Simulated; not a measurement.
NbAl3 (I4/mmm, No. 139; cell taken from a computed entry) was calculated with PBE (plane waves, PAW).

Numerical settings: plane-wave cutoff 500 eV, no spin polarisation, scalar-relativistic PAW data made under PBE.

Computed at the level's own relaxed cell.

Estimate the equilibrium volume per atom, lattice constant a and c axis length that the calculation returns.


* **equilibrium volume per atom**: 16.02 Å³/atom
* **lattice constant a**: 3.852 Å
* **c axis length**: 8.636 Å

Note: the relaxation could not lower the start's symmetry, so the cell can be a saddle point above a distorted one.

The computed numbers hold no vibrational or temperature effects.

The program is a quantum-chemistry and plane-wave code.
